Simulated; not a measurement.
**Mo: strain along the normal**

Mo (bcc, Im-3m, 15.642 Å³/atom and stress up to 0.01 GPa in the relaxed cell) under an equal strain ε in the (001) plane with the normal axis free, as in a coherent film. r2SCAN in a plane-wave DFT program (PAW, default set), 500 eV, 29×29×29 Γ-centred mesh, Fermi-Dirac smearing 0.10 eV.

Here s stands for strain and y for normal strain.

| strain (%) | normal strain (%) |
|---|---|
| -1.50 | 1.04 |
| -1.00 | 0.68 |
| -0.50 | 0.34 |
| 0.00 | 0.00 |
| 0.50 | -0.33 |
| 1.00 | -0.64 |
| 1.50 | -0.96 |
| 3.00 | ? |

Fit y of the 7 rows that show it with a straight line. Means: s 0, y 0.019. About the means, the sum of products is -4.6550 and the sum of squares of s is 7.0000; the slope is their ratio. Least squares gives y = 0.019 - 0.6650·s. Residuals (row less fit): 0.024, -0.004, -0.012, -0.019, -0.017, 0.006, 0.019; standard error 0.019 (degrees of freedom: 5). The slope, about -0.67, is the elastic response of the normal axis, −2C12/C11 for this plane.

**Question.** What does the fit predict for y at s = 3.00, and how far is the calculated value from it?

**Answer.** y = 0.019 - 0.6650 × 3.0 = -1.976%. The calculation gives -1.87%, 0.106% above the prediction (3.6 % of the range of y with this row included). The row lies outside the fitted rows, so this is an extrapolation. From the scatter of the fitted rows alone, a prediction at this place has a standard error of 0.029%, so the miss is 3.7 times that.

A polynomial of degree 2 through the 12 other runs of the series gives -1.83 there, much nearer the calculated -1.87 than the straight line comes, so most of the miss is smooth curvature that the line leaves out. In a metal these values are sensitive to mesh and smearing; energies are taken to zero smearing, stresses follow the free energy. Rows are the converged runs of the series near zero and its far end; series whose fitted rows scatter by over a few per cent of the range, as at a crossing or softening among them, aren't shown in this form, nor equations of state whose B0' disagrees with the runs' pressures. Most that stay on the fit to the last digits aren't either.
